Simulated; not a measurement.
Surface energy of the (210) surface of fcc Pt in its 1x1 cell, outermost plane spacing 0.89 Å in the ideal cut, worked from total energies, which count from the potentials' own zero.

The numbers are results of PBE (plane waves to 420 eV, PAW), not measurements.

Model: 12-atom slab, 9.8 Å thick at the start (thin: gaps and levels are the slab's own), 10x9x1 mesh, Fermi-Dirac 0.1 eV, dipole correction, all atoms relaxed; held to the part of the start's symmetry that mesh and held atoms allow; no spin, no spin-orbit, no U.

| quantity | value |
|---|---|
| slab, Pt12 | -150271.9854 eV |
| bulk cell, Pt, on the slab's in-plane mesh | -12523.0170 eV |
| area of one face | 17.621 Å² |

**Question.** What surface energy follows, as the mean over the slab's two faces?

**Answer.** the slab holds N = 12 bulk cells, so E(slab) − N·E(bulk) = 4.218 eV. Divided by 2A = 35.24 Å² this is 119.7 meV/Å², and with 1 eV/Å² = 16.02 J/m², γ = 1.92 J/m².
